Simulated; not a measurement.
Given:

```
CELL_PARAMETERS angstrom
      4.19618     0.00000     0.00000
      0.00000     6.82953     0.00000
      0.00000     0.00000    23.47933
ATOMIC_POSITIONS crystal
  Cd 0.50000 0.45609 0.34424
  S  0.50000 0.11873 0.31093
  Cd 0.00000 0.01652 0.36339
  S  0.00000 0.63429 0.37391
  Cd 0.00000 0.51347 0.47935
  S  0.00000 0.13651 0.47016
  Cd 0.50000 0.01347 0.52065
  S  0.50000 0.63651 0.52984
  Cd 0.50000 0.51652 0.63661
  S  0.50000 0.13429 0.62609
  Cd 0.00000 0.95609 0.65576
  S  0.00000 0.61873 0.68907
```

No spin polarisation.

Computed with Kohn–Sham DFT with the PBE functional, run with PAW and 420 eV plane waves, spin-orbit coupling left out. Settings: 8×5×1 k-points, 0.05 eV Fermi–Dirac smearing. The cell is a slab with vacuum along z.

Q: Estimate the band gap.

A: 1.45 eV.

Q: Predict the gap character.

A: Direct at Γ.

Q: Estimate the valence-band top at Γ (three highest levels, from the VBM).

A: 0.00, -0.14, -0.24 eV.

Q: What layer's space group (with vacuum) does the calculation give?

A: Pmn2_1 (No. 31).

No phonon test of stability was made. The cell was made from CdS in the wurtzite structure (space group P6_3mc, No. 186) by this change: a free-standing slab of 3 layers (12 atoms, 4 a layer) is cut normal to the y axis, with 15 Å of vacuum and the in-plane cell held at bulk.
